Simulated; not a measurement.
Base system: ZnS in the rock salt structure (space group Fm-3m, No. 225; a = 5.0181 Å; a hypothetical phase, not in the database extracts checked; relaxed with 0.1 eV smearing). Axes: x, y, z lie along the cube axes.

Method: PBEsol, PAW, cutoff 420 eV, scalar-relativistic without spin-orbit coupling.

Base values:

Pressure: 0.0 GPa

One thing is altered: tensor shear ε_yz = −2.09 % (engineering shear γ = -0.0418), atoms relaxed at fixed cell.

Predict the new energy relative to the base and pressure.

The energy rises by 4.7 meV/atom; the pressure (mean of the normal stresses, compression positive) hardly moves (0.0 GPa against 0.1 GPa).

The cells carry an imposed strain or load. Whether these cells are dynamically stable was not tested. The base started in Pnma and relaxed to Fm-3m at this level. All final runs are without spin polarisation.
